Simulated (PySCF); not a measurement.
PySCF 2.14.0, BP86/def2-svp, df: In(F)(Me)2(NH3) (N.[CH3][In]([CH3])[F]), 14 atoms. The geometry is a generated start, not checked to be a minimum at this level.

- task: energy
- method: bp86
- basis: def2-svp
- two-electron scheme: density fitting
- mol.max_memory: 3000 MB
- mf.max_cycle: 100
- mf.conv_tol: 1e-09 (default)
- mf.grids.level: 3 (default)
- effective core potentials: those of the basis set, past Kr
- basis functions: 127
- grid points: 166552

```xyz
14

In    -0.2688     0.4137     0.2897
F      0.7063     2.0685    -0.3404
C      0.6172    -0.1989     2.2412
H      0.9010     0.6959     2.7873
H      1.5018    -0.8007     2.0454
H     -0.0971    -0.7744     2.8230
C     -2.1683     0.1756    -0.8520
H     -2.5865     1.1592    -1.0498
H     -2.8780    -0.4176    -0.2822
H     -1.9516    -0.3197    -1.7945
N      1.3547    -0.5034    -1.2860
H      1.8267    -1.4030    -1.2727
H      2.0324     0.2292    -1.0848
H      1.0103    -0.3245    -2.2242
```

With the defaults (mf.DIIS = CDIIS, mf.diis = true, mf.damp = 0, mf.diis_start_cycle = 1, mf.diis_damp = 0, mf.level_shift = 0, newton = off, mf.diis_space = 8, mf.init_guess = minao) it converges in 15 Fock builds. One run each on 2 threads, 1 BLAS thread, with these changes:
- mf.init_guess = atom
- mf.diis = false, mf.damp = 0.7, mf.diis_start_cycle = 999
- mf.diis_damp = 0.3
- newton = Hessian by the SCF's own integrals
- mf.damp = 0.7, mf.diis_start_cycle = 8
- mf.DIIS = EDIIS
- mf.diis = false
- mf.diis_space = 5
- mf.level_shift = 0.3 Hartree

Which runs fail or end elsewhere than the default run?

No convergence: mf.DIIS = EDIIS; mf.diis = false (the run ends without SCF convergence in 100 cycles). The rest reach the solution of the defaults.

```csv
setting,Fock builds,end
mf.diis_damp = 0.3,13,same solution
mf.init_guess = atom,14,same solution
the defaults,15,same solution
"mf.damp = 0.7, mf.diis_start_cycle = 8",16,same solution
mf.level_shift = 0.3 Hartree,17,same solution
mf.diis_space = 5,17,same solution
"mf.diis = false, mf.damp = 0.7, mf.diis_start_cycle = 999",27,same solution
newton = Hessian by the SCF's own integrals,44,same solution
mf.DIIS = EDIIS,101,no convergence
mf.diis = false,101,no convergence
```

Under newton the count holds the products with the orbital Hessian.
